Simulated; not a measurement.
The reference is MgSe in the rock salt structure (space group Fm-3m, No. 225; a = 5.391 Å). Axes: x, y, z lie along the cube axes.

Computed with LDA, spin-orbit coupling left out.

The change: an isotropic linear strain of +3.00 %, atoms relaxed at fixed cell.

Problem. Predict the stress tensor and what it implies for the stiffness.

Solution. Stress of the strained cell less that of the base (GPa, compression positive):
```
  -5.10    0.00    0.00
   0.00   -5.10    0.00
   0.00    0.00   -5.10
```

Then B = −ΔP/(ΔV/V₀) with ΔV/V₀ = 0.0927 gives secant stiffness values (nonlinear terms included at this strain): B ≈ 55 GPa.

As a check, the harmonic strain energy −½ V₀ Δσ:ε is 28 meV/atom; the computed energy rise is 31 meV/atom.

Whether these cells are dynamically stable was not tested.
